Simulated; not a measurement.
What biaxial strain −1.11 %, plane normal [111], relaxed out of plane does to GaSb

The reference is GaSb in the zinc blende structure (space group F-43m, No. 216; a = 6.214 Å). Axes: x, y, z lie along the cube axes.

Perturbation: biaxial strain −1.11 %, plane normal [111], relaxed out of plane (Cartesian); in-plane vectors clamped, the third vector and the atoms free.

Calculations: PBE, PAW, 420 eV (no spin-orbit coupling), earlier PAW set. Settings: 13×13×13 k-points, 0.05 eV Fermi–Dirac smearing.

```json
[
 {"quantity": "volume per atom", "base": "29.99 Å³", "changed": "29.48 Å³", "shift": "-0.516 Å³"},
 {"quantity": "energy relative to the base (free energy F)", "base": "0 meV/atom", "changed": "+2.5 meV/atom", "shift": "+2.5 meV/atom"},
 {"quantity": "pressure (mean of the normal stresses, compression positive)", "base": "0.0 GPa", "changed": "0.8 GPa", "shift": "+0.8 GPa"},
 {"quantity": "band gap", "base": "zero", "changed": "zero", "shift": "–"},
 {"quantity": "out-of-plane strain (rough)", "base": "–", "changed": "+0.50 %", "shift": "–"}
]
```

Final structure (turned so that z lies along the plane normal):

```xyz
2
Lattice="4.3452 0.0000 0.0000 2.1726 3.7631 0.0000 2.1726 -1.2544 3.6056" Properties=species:S:1:pos:R:3 pbc="T T T"
Sb     4.3452     2.5087     0.9095
Ga     0.0000     0.0000    -0.0081
```

Cost of the whole job for the changed cell (relaxation, final SCF and bands): around 90 core-seconds (rough).

Without a gap, meshes like the base's 13×13×13 leave anisotropic stresses uncertain by several tenths of a GPa, and small strain energies with them. Spin-orbit coupling, missing from the scalar runs, can matter with Sb. No phonon test of stability was made. The final runs are not spin-polarised. The zero or small gap of GaSb can change with the level of theory.
